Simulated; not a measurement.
Functionals compared on H on the 1x1 (111) surface of fcc Ag, one in a 2x2 cell, started at the site 'bridge Ag-Ag (span 2.9 Å)', in the program (plane waves, PAW). The structure was relaxed with PBE; the other rows are single points on it, each with its references at the same level. Cutoff 420 eV (500 eV for r2SCAN).

Model: 17-atom slab, 7.1 Å thick at the start under the adsorbate (thin: gaps and levels are the slab's own), 6x6x1 mesh, Fermi-Dirac 0.1 eV, dipole correction, 8 atoms held, the rest relaxed; held to the start's symmetry, so lower structures may exist; no spin, no spin-orbit, no U, no dispersion correction. At the end it is bonded to 3 Ag. In PBE it is, or lies within 0.03 eV of, the lowest of the starts that converged. These notes are the PBE run's. Adsorption energies are against ½ H2(g). A negative adsorption energy means that the adsorbate is more stable on the surface than in its reference.

| functional | adsorption energy (eV) | work function of the top face (eV) | change of the work function (eV) | rough cost of the single point |
|---|---|---|---|---|
| PBE | 0.25 | 4.52 | 0.08 | – |
| RPBE | 0.41 | 4.33 | 0.09 | about 2.1 core-minutes (a rough figure) |
| r2SCAN | 0.21 | 4.49 | 0.08 | very roughly 4 core-minutes |

The program is a code for electronic structure.
